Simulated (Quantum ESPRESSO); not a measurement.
## Sensitivity of a calculation on a (001) slab of MnO (cut from a parent of space group no. 225; 8 atoms in the cell) to its settings

```yaml
crystal:
  lattice:
    - [3.15211, 0.00000, 0.00000]
    - [0.00000, 3.15211, 0.00000]
    - [0.00000, 0.00000, 20.66000]
  atoms:
    - { symbol: Mn, position: [0.00000, 0.00000, 0.44627], spin: 4.0 }
    - { symbol: Mn, position: [0.50000, 0.50000, 0.33882], spin: 4.0 }
    - { symbol: Mn, position: [0.00000, 0.00000, 0.66118], spin: 4.0 }
    - { symbol: Mn, position: [0.50000, 0.50000, 0.55373], spin: 4.0 }
    - { symbol: O, position: [0.50000, 0.50000, 0.44627] }
    - { symbol: O, position: [0.00000, 0.00000, 0.33882] }
    - { symbol: O, position: [0.50000, 0.50000, 0.66118] }
    - { symbol: O, position: [0.00000, 0.00000, 0.55373] }
```
(The spins are starting values, not results.)

Base run A: PBE, GBRV 1.5 ultrasoft (PBE) pseudopotentials run with Quantum ESPRESSO, self-consistent single point.

Its settings: ecutwfc = 50 Ry; ecutrho = 400 Ry; occupations = smearing; smearing = methfessel-paxton; degauss = 0.019992 Ry; nspin = 2; mixing_mode = local-TF; potentials = {Mn: mn_pbe_v1.5.uspp.F.UPF, O: o_pbe_v1.2.uspp.F.UPF}; K_POINTS = automatic 7 7 1 0 0 0; conv_thr = 1e-11 Ry; mixing_beta = 0.4.

The starting cell has typed, rounded lattice constants, without a prior relaxation at this level. The slab is cut from that crystal, and its faces are unrelaxed. Its lattice was rescaled in the plane by a random factor within 2.5 % of one. All runs are ferromagnetic, whereas bulk MnO is antiferromagnetic. Their net moment of 16 μB over four Mn atoms also falls short of high-spin Mn(II), with its five unpaired electrons per atom, so this is probably not the ground state, and the absolute forces belong to this state only. Other states were not searched systematically.

A dash stands where there is no value to compare (another energy zero or no entropy term, no result, no spin, no clean gap, or a mesh too coarse for one). 

Runs:
- B: vdw_corr: default → grimme-d2 [PBE-D2]
- C: vdw_corr: default → grimme-d3; dftd3_version: default → 3; dftd3_threebody: default → false [PBE-D3(0)]

| run | largest force (eV/Å) | size of the net moment (μB/atom) | dispersion energy (eV/atom) |
|---|---|---|---|
| A | 0.591 | 2.00 | – |
| B | 0.648 | 2.00 | -0.209 |
| C | 0.557 | 2.00 | -0.156 |

Run B against A: The largest force goes from 0.591 to 0.648 eV/Å and the size of the net moment stays at 2.00 μB/atom.

Run C against A: The largest force goes from 0.591 to 0.557 eV/Å and the size of the net moment stays at 2.00 μB/atom.
